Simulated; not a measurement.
In a bare wurtzite ZnO nanowire along [0001], 48 atoms a period, the lowest empty band has its minimum at Γ and lies 0.017 eV higher 0.0364 Å⁻¹ away along the axis.

Computed with PBE (plane waves to 420 eV, PAW). Mesh 1×1×6. No spin polarisation, so a magnetic state wasn't tested. Isolated but for its images some 11 Å away. An idealised model, cut from the bulk lattice. Symmetry and one short period hold its shape; lower forms weren't sought.

Estimate the electron mass along the axis.

For a parabola ΔE = ħ²Δk²/2m, and ħ²/2mₑ = 3.810 eV Å². So m/mₑ = 3.810 × 0.0364²/0.017 = 0.30. The curvature over a step a third as long gives 0.29; the band is close to a parabola here.
